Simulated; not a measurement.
## RbH: element substitutions

The reference is RbH in the rock salt structure (space group Fm-3m, No. 225; a = 5.926 Å).

Each row replaces one element on all its sites; cell and atoms are relaxed.

The values are results of PBEsol, no spin-orbit coupling, not measurements.

Before the change:

| Property | Result |
|---|---|
| Volume per atom | 26.01 Å³ |

Problem. The aim is a volume per atom between 63.54 Å³ and 68.28 Å³. Which of these changes reaches it?
A. H → Sn
B. H → Li
C. H → Na

Solution. C, H → Na. It gives 66.54 Å³; H → Li gives 57.84 Å³; H → Sn gives 48.38 Å³. Changes not listed may reach it too

No phonon test of stability was made. As relaxed here, RbLi, RbNa and RbSn are hypothetical phases, not in the database extracts checked. All final runs are without spin polarisation. An odd electron count without spin: RbSn.
